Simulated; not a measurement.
The starting structures come from a database of crystals and need not be the phases stable at ambient conditions.

By PBEsol, the system below comes out a metal.

**Open channels of MnAu (Pm-3m, CsCl type, not sure to be the ambient phase, 2 atoms a cell, 16.5 Å³ an atom, -6 GPa at this level) against energy**

Method: PBEsol (plane waves, PAW).

Direction: normal of (001); mesh across the current 30×30; rigid bands, no spin-orbit coupling. The ferromagnetic order is imposed.

| E − E_F (eV) | G/A, both spins (10¹⁵ S/m²) |
|---|---|
| -1.5 | 0.84 |
| -1.3 | 0.59 |
| -1.1 | [?] |
| -0.9 | 0.83 |
| -0.7 | 0.88 |
| -0.5 | 0.91 |
| -0.3 | [?] |
| -0.1 | 0.85 |
| 0.1 | 0.88 |
| 0.3 | [?] |
| 0.5 | 1.0 |
| 0.7 | 0.81 |
| 0.9 | 0.92 |
| 1.1 | 1.1 |
| 1.3 | 0.93 |
| 1.5 | [?] |

What belongs in the gaps?


- -1.1, G/A, both spins (10¹⁵ S/m²): 0.73
- -0.3, G/A, both spins (10¹⁵ S/m²): 0.90
- 0.3, G/A, both spins (10¹⁵ S/m²): 0.94
- 1.5, G/A, both spins (10¹⁵ S/m²): 0.99
